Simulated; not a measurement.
# SiO2, pressure series

Take SiO2 (space group Pbcn, No. 60; a model cell, its experimental status unchecked) as the base.

```
CELL_PARAMETERS angstrom
      4.08149     0.00000     0.00000
      0.00000     5.04073     0.00000
      0.00000     0.00000     4.49591
ATOMIC_POSITIONS crystal
  Si 0.00000 0.65209 0.25000
  Si 0.50000 0.84791 0.75000
  Si 0.50000 0.15209 0.25000
  Si 0.00000 0.34791 0.75000
  O  0.76842 0.38285 0.08016
  O  0.73158 0.11715 0.58016
  O  0.73158 0.88285 0.08016
  O  0.76842 0.61715 0.58016
  O  0.23158 0.61715 0.91984
  O  0.26842 0.88285 0.41984
  O  0.26842 0.11715 0.91984
  O  0.23158 0.38285 0.41984
```

Cell and atoms are relaxed at each pressure.

All numbers come from PBEsol/PAW, spin-orbit coupling left out.

| pressure (GPa) | volume per atom (Å³/atom) |
|---|---|
| -2 | 7.759 |
| -1 | 7.733 |
| 0 | 7.708 |
| 0.3 | ? |
| 0.7 | 7.691 |
| 1.5 | 7.671 |
| 3 | 7.635 |
| 5 | 7.588 |
| 7.5 | 7.532 |

Fit the third-order Birch–Murnaghan form P(V) = (3B₀/2)[(V₀/V)^(7/3) − (V₀/V)^(5/3)]·[1 + (3/4)(B₀′ − 4)((V₀/V)^(2/3) − 1)] (squares taken in P) to the rows shown and predict the withheld row.

Least squares on the printed values gives V₀ = 7.708 Å³/atom, B₀ = 308 GPa, B₀′ = 4.4; this predicts 7.701 Å³/atom, and the run gives 7.701 Å³/atom, in agreement.

Load acts through the strain it causes; cell and atoms are relaxed under it. No phonon test of stability was made. Competing high-pressure phases were not computed. The base started in Pca2_1 and relaxed to Pbcn at this level.
